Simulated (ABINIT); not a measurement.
ABINIT run on ZnO (P6_3mc, 4 atoms in the cell): self-consistent single point.

Method: PBE, PAW (JTH v2.0 PBE PAW) (plane waves; ABINIT).

The change in words: lattice scaled by 0.98; pawovlp set to -1, which lifts the limit on how far PAW spheres may overlap (here they overlap by only about 0.1 %, which the default limit would also let pass). Reference geometry:
```
ZnO
1.0
    3.23735     0.00000     0.00000
   -1.61868     2.80363     0.00000
    0.00000     0.00000     5.22206
Zn O
2 2
Cartesian
  1.61868   0.93454   2.61411
  0.00000   1.86909   0.00308
  1.61868   0.93454   4.59395
  0.00000   1.86909   1.98292
```

Reference input (self-consistent single point, DFT, PBE, plane waves, PAW (JTH v2.0 PBE PAW)): pseudos = [Zn.GGA_PBE-JTH.xml, O.GGA_PBE-JTH.xml]; ecut = 30 Ha; pawecutdg = 60 Ha; pawxcdev = 0; occopt = 3; tsmear = 0.00073499 Ha; ngkpt = 8 8 5; nshiftk = 1; shiftk = 0 0 0; potentials = JTH v2.0 PBE PAW; nband = 24; kptopt = 1. This run's input differs from it in these lines:

```diff
@@ -5,5 +5,5 @@
 rprim
-         3.2373498032    0.0000000457    0.0000000000
-        -1.6186749411    2.8036271476    0.0000000000
-         0.0000000000    0.0000000000    5.2220600000
+         3.1726025415    0.0000003564    0.0000000000
+        -1.5863015794    2.7475542189    0.0000000000
+         0.0000000000    0.0000000000    5.1176190000
 natom 4
@@ -13,8 +13,9 @@
 xcart
-         3.0588522239    1.7660292124    4.9399538785
-        -0.0000000498    3.5320583385    0.0058222753
-         3.0588522239    1.7660292124    8.6813085079
-        -0.0000000498    3.5320583385    3.7471769047
+         2.9976747585    1.7307087777    4.8411549901
+        -0.0000003888    3.4614168820    0.0057058300
+         2.9976747585    1.7307087777    8.5076826702
+        -0.0000003888    3.4614168820    3.6722335101
 ecut 30
 pawecutdg 60
+pawovlp -1
 pawxcdev 0
```

Output, abridged:

```
--- !BeginCycle
solver: {iscf: 17, nstep: 60, nline: 4, wfoptalg: 10, }
tolerances: {toldfe: 1.00E-09, }
...

     iter   Etot(hartree)      deltaE(h)  residm     nres2
 ETOT  1  -159.06477724887    -1.591E+02 1.171E+01 1.400E+01
 ETOT  2  -161.04196566713    -1.977E+00 9.313E-01 5.833E+01
 ETOT  3  -160.99032070142     5.164E-02 3.172E-01 2.656E+01
 ETOT  4  -160.96860544232     2.172E-02 6.013E-02 8.018E+00
 ETOT  5  -160.97666419049    -8.059E-03 1.353E-02 6.779E+00
   [... 21 lines left out ...]
 ETOT 27  -160.97237131030     3.897E-09 3.052E-05 1.056E-06
 ETOT 28  -160.97237131331    -3.007E-09 5.475E-05 2.029E-08
 ETOT 29  -160.97237131333    -1.435E-11 2.791E-05 7.974E-09
 ETOT 30  -160.97237131341    -8.737E-11 3.262E-05 4.919E-08
 At SCF step   30, etot is converged :
  for the second time, diff in etot=  8.737E-11 < toldfe=  1.000E-09

 Cartesian components of stress tensor (hartree/bohr^3)
  sigma(1 1)= -5.22239678E-04  sigma(3 2)=  0.00000000E+00
  sigma(2 2)= -5.22239678E-04  sigma(3 1)=  0.00000000E+00
  sigma(3 3)= -5.22157430E-04  sigma(2 1)= -5.12040382E-15

 ----iterations are completed or convergence reached----

 reduced coordinates (array xred) for    4 atoms
       0.666666664486      0.333333331140      0.500589999997
       0.333333331152      0.666666664474      0.000589999997
       0.666666664486      0.333333331140      0.879719998336
       0.333333331152      0.666666664474      0.379719998336
 cartesian forces (eV/Angstrom) at end:
    1     -0.00000000000000     0.00000000000000     0.00123165331572
   [... lines left out ...]
 Fermi (or HOMO) energy (hartree) =   0.27582   Average Vxc (hartree)=  -0.38751
 Fermi (or HOMO) energy (eV) =   7.50557   Average Vxc (eV)= -10.54463
   [... lines left out ...]
'-kT*entropy'       : -8.64940453587203E-14
total_energy        : -1.60972349364206E+02
total_energy_eV     : -4.38028038939544E+03
...

-Cartesian components of stress tensor (GPa)         [Pressure=  1.5364E+01 GPa]
- sigma(1 1)= -1.53648192E+01  sigma(3 2)=  0.00000000E+00
- sigma(2 2)= -1.53648192E+01  sigma(3 1)=  0.00000000E+00
- sigma(3 3)= -1.53623994E+01  sigma(2 1)= -1.50647456E-10

 Calculation completed.
```

The run converged in 30 iterations. Against the reference run the free energy goes up by 44.7 meV/atom, the pressure goes from 4.82 to 15.36 GPa, the largest force moves little (0.004 to 0.001 eV/Å) and the gap on the mesh goes from 0.794 to 0.879 eV.

The starting cell comes from a database of computed structures (which also holds hypothetical and non-ambient phases and stackings), without a prior relaxation at this level. For this run, on top of that: lattice scaled by 0.98, pawovlp set to -1. With a pressure of about 15 GPa the cell is away from its equilibrium volume at this level.

Cost on one core of a shared machine: roughly 3 min.
